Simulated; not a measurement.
A structure of Co 8H (hchhhhhc) (a stacking that need not occur in nature; started ferromagnetic) off equilibrium:

```xyz
8
Lattice="2.4906 0.0000 0.0000 -1.2453 2.1569 0.0000 0.0000 0.0000 16.2685" Properties=species:S:1:pos:R:3 pbc="T T T"
Co     0.0000     0.0000     0.0000
Co     0.0000     2.8759     2.0336
Co     0.0000     1.4380     4.0671
Co     0.0000     2.8759     6.1007
Co     0.0000     1.4380     8.1343
Co     0.0000     2.8759    10.1678
Co     0.0000     1.4380    12.2014
Co     0.0000     2.8759    14.2350
```
Starting moments (μB, in the order of the record's atoms Co Co Co Co Co Co Co Co): 1.7 1.7 1.7 1.7 1.7 1.7 1.7 1.7.

Method: PBE (plane waves to 420 eV, PAW). No spin–orbit coupling. Its k-point mesh 27×27×6, Fermi–Dirac width 0.1 eV.

Task: What forces act on the atoms (eV/Å, in the order given), and what is the pressure?

Result: 
```csv
atom,Fx,Fy,Fz
Co1,0.000,0.000,0.000
Co2,0.000,0.000,-0.008
Co3,0.000,0.000,0.053
Co4,0.000,0.000,-0.007
Co5,0.000,0.000,0.000
Co6,0.000,0.000,0.007
Co7,0.000,0.000,-0.053
Co8,0.000,0.000,0.008
```

Pressure: -0.81 GPa.
